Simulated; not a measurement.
An H-capped Ge nanowire along [100], 25 atoms a period besides the caps, relaxed period 5.742 Å, atoms relaxed at each strain.

```tsv
strain	energy (meV a period)	axial force (nN)
-0.015	+19.8	-0.73
+0.015	+19.1	+0.72
```

Calculation: PBE (plane waves to 420 eV, PAW). Mesh 1×1×6. No spin polarisation. Isolated but for its images some 11 Å away. An idealised model, cut from the bulk lattice. It keeps the symmetry and period of its start, so it need not be a minimum against all distortions. Values not marked SOC lack spin–orbit coupling. Buckling under compression is shut out by symmetry and the short period. Energies are free energies at a Fermi–Dirac width of 0.02 eV, from the unstrained cell.

Largest distance between nuclei across the axis 13.3 Å.

### Question
Work out the axial stiffness dF/dε in two ways, and what it means for a modulus.

### Answer
From the forces: (+0.72 − (-0.73))/0.030 = 48.3 nN. From the energies: (E₊ + E₋)/(ε² c) = 0.0389 eV/(0.015² × 5.742 Å) = 30.11 eV/Å = 48.2 nN. The two agree to within 1 %. A modulus needs an area, which is a convention at this size: a disc as wide as the nuclei (13.3 Å) gives 35 GPa, one 2.5 Å wider 25 GPa.
